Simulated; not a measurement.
The parent structure is Nb in the bcc (W type) structure (space group Im-3m, No. 229; a = 3.3045 Å; relaxed with 0.1 eV smearing). Axes: x, y, z lie along the cube axes.

Method: plane-wave PAW DFT at the r2SCAN level (unnamed code 500 eV), without spin-orbit coupling.

Base values:

The shortest interatomic distance is 5.408 bohr.

One thing is altered: a pure shear with ε_xy = ε_yx = 0.0086, atoms relaxed at fixed cell.

Question: What does the calculation give for the stress after the change?

Answer: The stress (xx, yy, zz, yz, xz, xy; compression positive) amounts to (0.0, 0.0, 0.1, 0.0, 0.0, -0.2) GPa.

Question: Predict the new shortest interatomic distance.

Answer: The shortest interatomic distance shrinks by 0.031 bohr, from 5.408 bohr to 5.377 bohr.

Question: Estimate the effect on the energy relative to the base.

Answer: The energy stays essentially unchanged.

The cells carry an imposed strain or load. Stability against distortions was not tested. All final runs are without spin polarisation.
